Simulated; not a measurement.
Base system: Mo in the bcc (W type) structure (space group Im-3m, No. 229; a = 3.161 Å; relaxed with 0.1 eV smearing). Axes: x, y, z lie along the cube axes.

The values are results of PBE, PAW, 420 eV (spin-orbit coupling left out), earlier PAW set, not measurements.

Base values:

```
Quantity                        Result
-----------------------------  -------
Shortest interatomic distance  2.738 Å
```

The change: a pure shear with ε_xz = ε_zx = -0.0094; the atoms relax in the strained cell.

Problem. How does this affect the stress?

Solution. The stress (xx, yy, zz, yz, xz, xy; compression positive) comes out as (0.1, 0.1, 0.1, 0.0, 1.9, 0.0) GPa.

Problem. How does this affect the shortest interatomic distance?

Solution. The shortest interatomic distance shrinks by 0.017 Å, from 2.738 Å to 2.721 Å.

No phonon test of stability was made. All final runs are without spin polarisation.
